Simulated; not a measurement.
## Effective masses and thermopower of AlN under load (space group Imm2)

Here is the system:

```xyz
2
Lattice="0.0478 2.2548 2.1087 2.2548 0.0478 2.1087 2.3026 2.3026 0.0000" Properties=species:S:1:pos:R:3 pbc="T T T"
Al     0.0000     0.0000     0.0133
N      1.1513     1.1513     1.0411
```

All values below come from r2SCAN with spin-orbit coupling, rigid bands (plane waves, PAW). Condition of this run: uniaxial stress along [110] of -13.5 GPa (compression positive) (the target of the relaxation). Geometry: cell and atoms relaxed with PBEsol, then loaded as said.

| Quantity | Result |
|---|---|
| band gap | 3.55 eV |
| electron conductivity mass (300 K, dilute) | 0.37 (x), 0.37 (y), 0.46 (z) mₑ |
| hole conductivity mass (300 K, dilute) | 1.46 (x), 1.46 (y), 1.12 (z) mₑ |
| effective density of states N_c (300 K) | 6.5e18 cm⁻³ |
| effective density of states N_v (300 K) | 5.7e19 cm⁻³ |
| density-of-states mass, electrons | 0.41 mₑ |
| density-of-states mass, holes | 1.72 mₑ |
| Seebeck coefficient, n-type 1e19 cm⁻³, 300 K | -186 μV/K |
| Seebeck coefficient, p-type 1e19 cm⁻³, 300 K | 438 μV/K |

Rigid bands; masses and Seebeck coefficients take one relaxation time τ for all states and one kind of carrier; polarons and phonon drag are left out. x, y and z are the cubic axes. The load makes the masses along [110] and [1-10] differ, which the equal x and y values don't show.

This is zinc-blende AlN stretched along [110], which lowers its symmetry to Imm2. Zinc-blende AlN is metastable; the form stable at room temperature and pressure is wurtzite (space group No. 186).
